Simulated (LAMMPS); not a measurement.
Symmetric tilt boundaries about [1-10] in HgSe (zinc blende) at 0 K, each the lowest of many starting structures.

Computed with classical force field (static), pair style sw, file CdTeZnSeHgS0.sw; code LAMMPS.

```csv
rotation (°),energy,Σ,excess volume,plane
38.9,0.555 J/m²,9,0.31 Å,(114)
70.5,0.467 J/m²,3,0.56 Å,(112)
86.6,0.488 J/m²,17,0.26 Å,(223)
109,0.000 J/m²,3,,(111)
121,0.410 J/m²,33,0.15 Å,(554)
130,0.413 J/m²,11,0.18 Å,(332)
153,0.412 J/m²,19,0.43 Å,(331)
```

The (111) boundary is the coherent twin, in which each atom keeps its bulk-like nearest neighbours. This short-ranged potential doesn't see the changed stacking beyond them, so the zero energy is a limit of the model, not a measure of the real twin's energy.

Caution: in zinc blende a boundary also has a polarity, which the axes of the two grains fix.

Caution (rows 70.5; 86.6; 121; 130): the lowest energy was reached by under three starts, so a lower structure may have been missed.
